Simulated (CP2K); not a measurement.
CP2K run on InCuS₂ (P1, 8 atoms in the cell): self-consistent single point.

Level of theory: PBE, GPW, DZVP-MOLOPT-SR-GTH basis, GTH-PBE potentials (GTH_POTENTIALS) in CP2K.

The change in words: atoms moved at random. Reference geometry:
```xyz
8
Lattice="6.7661 0.0000 0.0000 2.3016 6.3626 0.0000 -4.5338 -3.1813 3.8863" Properties=species:S:1:pos:R:3 pbc="T T T"
In     4.5338     3.1813     0.0000
In     1.1508     3.1813     1.9432
Cu     3.3830     0.0000     1.9432
Cu     0.0000     0.0000     0.0000
S      5.6030     4.0682     2.0551
S     -2.3139     0.8869     3.7744
S      1.1977     0.7037     1.8312
S      4.5808     0.7037     0.1119
```

Reference input (self-consistent single point, DFT PBE, GPW, DZVP-MOLOPT-SR-GTH basis, GTH-PBE potentials (GTH_POTENTIALS)): CUTOFF = 600 Ry; REL_CUTOFF = 50 Ry; SMEAR/METHOD = GAUSSIAN; SIGMA = 0.2 eV; KPOINTS/SCHEME = MONKHORST-PACK 5 5 5; XC_FUNCTIONAL = PBE; In/BASIS_SET = DZVP-MOLOPT-SR-GTH; In/POTENTIAL = GTH-PBE-q13; Cu/BASIS_SET = DZVP-MOLOPT-SR-GTH; Cu/POTENTIAL = GTH-PBE-q11; S/BASIS_SET = DZVP-MOLOPT-SR-GTH; S/POTENTIAL = GTH-PBE-q6. This run's input differs from it in these lines:

```diff
@@ -69,10 +69,10 @@
       SCALED
-      In       0.50000000     0.50000000     0.00000000
-      In       0.25000000     0.75000000     0.50000000
-      Cu       0.75000000     0.25000000     0.50000000
-      Cu       0.00000000     0.00000000     0.00000000
-      S        0.87500000     0.90380000     0.52880000
-      S        0.09620000     0.62500000     0.97120000
-      S        0.37500000     0.34620000     0.47120000
-      S        0.65380000     0.12500000     0.02880000
+      In       0.48976400     0.49850200    -0.01276300
+      In       0.24969500     0.74894500     0.50878200
+      Cu       0.75429700     0.24238700     0.50454700
+      Cu      -0.00326300    -0.00474300    -0.00840900
+      S        0.87953000     0.91424700     0.53886200
+      S        0.09728600     0.62914600     0.97566800
+      S        0.38206500     0.34966300     0.47374400
+      S        0.65062500     0.12185300     0.01956900
     &END COORD
```

Output (repeated stretches shortened):

```
 SCF WAVEFUNCTION OPTIMIZATION

  Step     Update method      Time    Convergence         Total energy    Change
     1 NoMix/Diag. 0.20E+00      -     1.11478011      -250.0952246890 -2.50E+02
     2 Broy./Diag. 0.20E+00      -     0.13503825      -251.1949764709 -1.10E+00
     3 Broy./Diag. 0.20E+00      -     0.07925335      -249.5897989695  1.61E+00
     4 Broy./Diag. 0.20E+00      -     0.13205980      -249.8096899254 -2.20E-01
     5 Broy./Diag. 0.20E+00      -     0.00895243      -249.9225987207 -1.13E-01
     6 Broy./Diag. 0.20E+00      -     0.00614011      -249.8358006173  8.68E-02
   [... 6 lines left out ...]
    13 Broy./Diag. 0.20E+00      -     0.00001622      -249.8625987776  2.03E-04
    14 Broy./Diag. 0.20E+00      -     0.00000140      -249.8626614665 -6.27E-05
    15 Broy./Diag. 0.20E+00      -     0.00000106      -249.8626627589 -1.29E-06
    16 Broy./Diag. 0.20E+00      -     0.00000018      -249.8626658094 -3.05E-06
  *** SCF run converged in    16 steps ***

  Overlap energy of the core charge distribution:               0.00000002738745
  Self energy of the core charge distribution:               -405.42572230143355
  Core Hamiltonian energy:                                    122.00765746184317
  Hartree energy:                                              73.16352359056317
  Exchange-correlation energy:                                -39.60797582715541
  Smearing free energy correction:                             -0.00014876053356
  Fermi energy:                                                 0.19542331858273

  Total energy:                                              -249.86266580937374
  Total energy (extrapolated to sigma->0):                   -249.86259142910697

   [... lines left out ...]

 STRESS| Analytical stress tensor [bar]
 STRESS|                        x                   y                   z
 STRESS|      x        4.17795805677E+04  -5.03440734686E+03  -3.11190681237E+03
 STRESS|      y       -5.03440734686E+03   5.23757009858E+04  -3.25776505523E+03
 STRESS|      z       -3.11190681237E+03  -3.25776505523E+03   2.85994887770E+04
 STRESS| 1/3 Trace                                             4.09182567768E+04
```

The run converged in 16 iterations. Against the reference run the free energy goes up by 10.8 meV/atom, the pressure goes from 3.87 to 4.09 GPa and the largest force goes from 0.155 to 0.688 eV/Å.

The starting cell comes from a database of computed structures (which also holds hypothetical and non-ambient phases and stackings), without a prior relaxation at this level. Its lattice was rescaled by a random factor within 2.5 % of one. For this run, on top of that: atoms moved at random. Spin polarisation is off. Values carry the incompleteness of an atom-centred basis. With a pressure of about 4 GPa the cell is away from its equilibrium volume at this level. The run gives no clean gap (levels at the Fermi energy touch, overlap or are partly filled at this smearing), which alone does not show that the compound is a metal.

Cost on one core of a shared machine: roughly 3 min.
